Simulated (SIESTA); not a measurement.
Several settings converged on a (001) slab of Li2ZrN2 (cut from a parent of space group no. 164; 5 atoms in the cell)

```
CELL_PARAMETERS angstrom
      3.28815     0.00000     0.00000
     -1.64407     2.84762     0.00000
      0.00000     0.00000    18.18102
ATOMIC_POSITIONS crystal
  Li 0.66667 0.33333 0.61498
  Li 0.33333 0.66667 0.38502
  Zr 0.00000 0.00000 0.50000
  N  0.66667 0.33333 0.43312
  N  0.33333 0.66667 0.56688
```

Base method: GGA PBEsol, numerical atomic orbitals DZP, PseudoDojo PBEsol standard norm-conserving potentials (rewritten from UPF to PSML) run with SIESTA.

Base settings: XC.functional = GGA; XC.authors = PBEsol; potentials = PseudoDojo PBEsol standard; PAO.BasisSize = DZP; PAO.EnergyShift = 0.01 Ry; MeshCutoff = 300 Ry; kgrid.MonkhorstPack = 8 8 1; OccupationFunction = FD; ElectronicTemperature = 232.09 K; PAO.Polarization.NonPerturbative = true.

Core times come from one kind of shared machine, to one figure; runs under 30 s give none.

**The vacuum**

The k-mesh stays at the base's, so the ladder's end is converged at best in this setting alone.

Only quantities that move along the ladder and can be compared are tabulated; forces are left out, as grid noise moves with the cell.

```csv
vacuum between outermost atoms (Å),free energy less the last step's (meV/atom),gap on the mesh (eV)
3.0,-16.14,0.589
4.0,1.18,0.245
5.0,3.04,0.377
6.0,2.96,0.614
7.0,1.51,0.957
8.0,0.26,1.202
10.0,0.01,1.255
12.0,0.07,1.255
14.0,0.01,1.255
17.0,0.10,1.255
20.0,0.01,1.255
25.0,0.06,1.255
30.0,0.00,1.255
```

Smallest vacuum between outermost atoms (Å) that holds the gap on the mesh within 0.02 eV of the last step, with all finer ones: 10.0; the step before is off by 0.053 eV.

Smallest vacuum between outermost atoms (Å) that holds the free energy within 2 meV/atom of the last step, with all finer ones: 7.0; the step before is off by 3.0 meV/atom.

Two neighbours can agree and both be off: 5.0 and 6.0 differ by 0.08 meV/atom in the free energy, yet lie about 3.0 meV/atom from the last step.

**The cutoff of the real-space grid**

The k-mesh stays at the base's, so the ladder's end is converged at best in this setting alone.

Only quantities that move along the ladder and can be compared are tabulated.

```tsv
MeshCutoff	free energy less the last step's (meV/atom)
150 Ry (173 Ry used)	-5.64
180 Ry (188 Ry used)	-5.30
210 Ry (214 Ry used)	-1.92
255 Ry (271 Ry used)	-1.50
300 Ry (307 Ry used)	-1.41
360 Ry (390 Ry used)	-0.46
450 Ry (482 Ry used)	-0.20
600 Ry (610 Ry used)	0.00
```

Coarsest MeshCutoff that holds the free energy within 1 meV/atom of the last step, with all finer ones: 360 Ry (390 Ry used); the step before is off by 1.4 meV/atom.

Two neighbours can agree and both be off: 150 Ry and 180 Ry differ by 0.34 meV/atom in the free energy, yet lie about 5.3 meV/atom from the last step.

**The depth of the relaxed slab**

On the (001) slab of Li2ZrN2 (cut from a parent of space group no. 164; 10 atoms in the cell), and deeper slabs.

In this ladder: MD.TypeOfRun = Broyden; MD.Steps = 40; MD.MaxForceTol = 0.02 eV/Ang.

The k-mesh stays at the base's, so the ladder's end is converged at best in this setting alone.

Only quantities that move along the ladder and can be compared are tabulated; forces are left out, as grid noise moves with the cell.

```csv
atoms,gap on the mesh (eV),relaxation steps,core time / last (rough)
10,1.624,5,0.3
15,1.623,6,0.4
20,1.599,9,1
25,1.585,7,1
```

Smallest size that holds the gap on the mesh within 0.02 eV: not settled: the last two steps still differ by 0.013 eV, over half the tolerance, so the ladder does not show it.

On the base run: the starting cell comes from a database of computed structures (which also holds hypothetical and non-ambient phases and stackings), without a prior relaxation at this level. The slab is cut from that crystal, and its faces are unrelaxed. Its lattice was rescaled by up to half a per cent. Spin polarisation is off, though cut faces can carry moments; a gap of a slab can lie between surface states. Values carry the incompleteness of an atom-centred basis.

Left out of this page: 1 run of the series outside the window shown, repeating another row's setting, or not comparable.
